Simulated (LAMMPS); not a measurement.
Quenches with several potentials: a melt of Cu (fcc) with 50 % of Cu sites Ni, cooled from 2160 K to 300 K at 1e+13 K/s, at zero pressure.

Interatomic potentials used:
- EAM-type CuNi.eam.alloy: classical MD, pair style eam/alloy, file CuNi.eam.alloy (LAMMPS); Onat and Durukanoglu, J Phys Cond Matt, 26, 035404 (2014)
- EAM-type smf7: classical MD, pair style eam, the elements' _smf7.eam files (smf7) (LAMMPS); Foiles, Phys Rev B 32, 7685 (1985)
- EAM-type universal-3 set of Foiles, Baskes and Daw: classical MD, pair style eam, the elements' _u3.eam files (universal-3 set of Foiles, Baskes and Daw) (LAMMPS); Foiles et al, Phys Rev B, 33, 7983 (1986)

```
potential                                                         state                  density  coordination number of Cu by Ni                                                         most common Cu-Cu-Ni angle  rough cost (ms per atom and simulated ps)
--------------------------------------------------  -------------------  -----------------------  -------------------------------  ---------------------------------------------------------------------------------  -----------------------------------------
EAM-type CuNi.eam.alloy                             partly crystallised  8.46 g/cm³ (one sample)         6.58 (counted to 3.26 Å)  at the 3° bin centred on 58.5°, after smoothing over three bins (mean of all 96°)                                     1 to 3
EAM-type smf7                                                     glass  8.35 g/cm³ (one sample)         5.70 (counted to 3.30 Å)  at the 3° bin centred on 58.5°, after smoothing over three bins (mean of all 98°)                                     1 to 3
EAM-type universal-3 set of Foiles, Baskes and Daw  partly crystallised  8.56 g/cm³ (one sample)         6.21 (counted to 3.26 Å)  at the 3° bin centred on 58.5°, after smoothing over three bins (mean of all 97°)                                   0.3 to 1
```

Costs are rough: whole-run CPU time with set-up and analysis, from shared machines, in bands a factor of about three wide.

Caution (rows EAM-type CuNi.eam.alloy; EAM-type universal-3 set of Foiles, Baskes and Daw): the cell keeps the atom count and shape of the starting crystal, which eases freezing. Both solids stay largely disordered: with CuNi.eam.alloy the quenched solid relaxes to -3.889 eV/atom, against -3.965 eV/atom for the starting crystal.
